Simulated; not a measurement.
Consider the following.

```xyz
2
Lattice="0.0000 2.3568 2.4478 2.4478 0.0000 2.4478 2.4478 2.3568 0.0000" Properties=species:S:1:pos:R:3 pbc="T T T"
N      0.0000     0.0000     0.0000
Y      2.4478     2.3568     2.4478
```

No spin polarisation.

The values are results of an electronic-structure code, r2SCAN, PAW, cutoff 500 eV, no spin-orbit coupling, not measurements. Γ-centred 12×12×12 mesh, Fermi–Dirac width 0.05 eV.

Predict the electron mass, smallest direct gap and band gap.

The electron mass is 1.2 mₑ along k, 0.14 mₑ across (at X), the smallest direct gap is 0.76 eV and the band gap is 0.30 eV.

The cells carry an imposed strain or load. Masses are band curvatures over ±0.01 Å⁻¹ around the edge. Along k means along the line from Γ to the band edge. No phonon test of stability was made. The cell was made from YN in the rock salt structure (space group Fm-3m, No. 225) by this change: uniaxial strain ε_yy = −3.72 %.
